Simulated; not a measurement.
Reference: TlBr (Fm-3m), PBEsol with spin-orbit coupling, rigid bands (plane waves, PAW); axes and stresses refer to this cell.

```
TlBr
1.0
    0.00000     3.27996     3.27996
    3.27996     0.00000     3.27996
    3.27996     3.27996     0.00000
Tl Br
1 1
Direct
  0.00000   0.00000   0.00000
  0.50000   0.50000   0.50000
```

The Seebeck coefficient, n-type 1e19 cm⁻³ is -259 μV/K and the Seebeck coefficient, p-type 1e19 cm⁻³ is 282 μV/K. The band gap comes out as 1.60 eV.

| Change | Seebeck coefficient, n-type 1e19 cm⁻³ | Seebeck coefficient, p-type 1e19 cm⁻³ | band gap |
|---|---|---|---|
| uniaxial stress along [110] of 1 GPa (compression positive) | -205 μV/K | 222 μV/K | ? |
| uniaxial stress along [110] of 2 GPa (compression positive) | -201 μV/K | 230 μV/K | 0.75 eV |
| uniaxial stress along [111] of -2 GPa (compression positive) | ? | ? | 1.02 eV |
| uniaxial stress along [111] of 1 GPa (compression positive) | -148 μV/K | ? | 0.85 eV |
| uniaxial stress along [111] of 2 GPa (compression positive) | -148 μV/K | 251 μV/K | 0.77 eV |
| uniaxial stress zz = 1 GPa (compression positive) | -256 μV/K | 278 μV/K | 1.54 eV |

Under compression along [111] (1 and 2 GPa) the relaxation left the rock-salt type: the cell collapsed to a slightly distorted CsCl type, with 59.4 Å³ per formula unit at 1 GPa against 70.6 Å³ in the reference. Those two rows compare different structures, not just a strained one.

Problem. Complete the blanks.

Solution. 
- uniaxial stress along [110] of 1 GPa (compression positive), band gap: 1.11 eV
- uniaxial stress along [111] of -2 GPa (compression positive), Seebeck coefficient, n-type 1e19 cm⁻³: -243 μV/K
- uniaxial stress along [111] of -2 GPa (compression positive), Seebeck coefficient, p-type 1e19 cm⁻³: 183 μV/K
- uniaxial stress along [111] of 1 GPa (compression positive), Seebeck coefficient, p-type 1e19 cm⁻³: 250 μV/K

Seebeck coefficients are for the stated density at 300 K, with one relaxation time for all states and whether or not that doping can be reached. Stresses and pressures are the targets of the relaxation.

TlBr (Fm-3m) is not the form stable at room temperature and pressure; it is a metastable, high-pressure, high- or low-temperature or hypothetical form.
